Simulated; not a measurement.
# Pd: response to strain and stress

Consider Pd in the diamond structure (space group Fd-3m, No. 227; relaxed with 0.1 eV smearing).

```
CELL_PARAMETERS angstrom
      0.00000     2.84424     2.84424
      2.84424     0.00000     2.84424
      2.84424     2.84424     0.00000
ATOMIC_POSITIONS crystal
  Pd 0.75000 0.75000 0.75000
  Pd 0.50000 0.50000 0.50000
```

Cartesian axes are those of the cell as printed.

Atoms relax in every strained cell; under biaxial strain the out-of-plane vector relaxes, under stress the whole cell.

Levels (PAW): PBEsol (420 eV, no spin-orbit coupling); PBEsol+SOC (420 eV, spin-orbit coupling included).

Pressures by level, all at the geometries relaxed with PBEsol:

```json
[
 {"case": "base", "PBEsol": "0.0 GPa", "PBEsol+SOC": "0.0 GPa"},
 {"case": "isotropic strain +2.50 %", "PBEsol": "-5.0 GPa", "PBEsol+SOC": "-5.0 GPa"},
 {"case": "strain tensor (xx, yy, zz, yz, xz, xy) = (+0.62, −0.68, +1.78, +0.53, +0.43, −0.51) %", "PBEsol": "-1.4 GPa", "PBEsol+SOC": "-1.4 GPa"}
]
```

Single-point levels were not relaxed again; they use the geometry named. Differences between runs with and without spin-orbit coupling are approximate. Relaxations keep the symmetry of their start, so a distortion to a lower symmetry or another phase is not found. The base is a generated model structure; Pd need not exist in this form. This is not the ambient-pressure structure of Pd.
